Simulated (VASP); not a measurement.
# Zr: energy against strain

Zr (hcp, P6_3/mmc, 23.355 Å³/atom and stress up to 0.27 GPa in the relaxed cell, c along z) under a strain ε along a direction in the basal plane (axis x), the other axes held. PBE in VASP (plane waves, PAW), 480 eV, 18×18×10 Γ-centred mesh, Methfessel-Paxton smearing 0.10 eV; ions are relaxed, or left where forces stay under 0.02 eV/Å, within the symmetry of each cell.

Here s stands for strain and y for E less E0.

```csv
strain (%),E less E0 (meV/atom)
-3.00,?
-1.50,3.09
-1.00,1.51
-0.50,0.49
0.00,0.00
0.50,0.03
1.00,0.57
1.50,1.61
```

### Question
Using a parabola, estimate the missing y at s = -3.00 from the other rows, showing the fit.

### Answer
Least squares gives y = -0.002 - 0.4843·s + 1.0448·s². Residuals (row less fit): 0.015, -0.017, -0.011, 0.002, 0.013, 0.011, -0.012; standard error 0.017 (degrees of freedom: 4). Twice the quadratic coefficient over the volume, 2 × 1.0448 meV × 10⁴ × 0.1602 / 23.355 Å³, is the elastic constant C11 = about 140 GPa. At the withheld row, y = -0.002 - 0.4843 × (-3.0) + 1.0448 × (-3.0)² = 10.854 meV/atom. The calculation gives 11.30 meV/atom, 0.446 meV/atom above the prediction (3.9 % of the range of y in the table). The row lies outside the fitted rows, so this is an extrapolation. From the scatter of the fitted rows alone, a prediction at this place has a standard error of 0.063 meV/atom, so the miss is 7.1 times that.

A polynomial of degree 3 through the 12 other runs of the series gives 11.27 there, so most of the miss is curvature that the fit leaves out. In a metal these values are sensitive to mesh and smearing; energies are taken to zero smearing, stresses follow the free energy. The runs aren't spin-polarised. Rows are the converged runs of the series near zero and its far end; series whose fitted rows scatter by over a few per cent of the range, as at a crossing or softening among them, aren't shown in this form, nor equations of state whose B0' disagrees with the runs' pressures. Most that stay on the fit to the last digits aren't either.
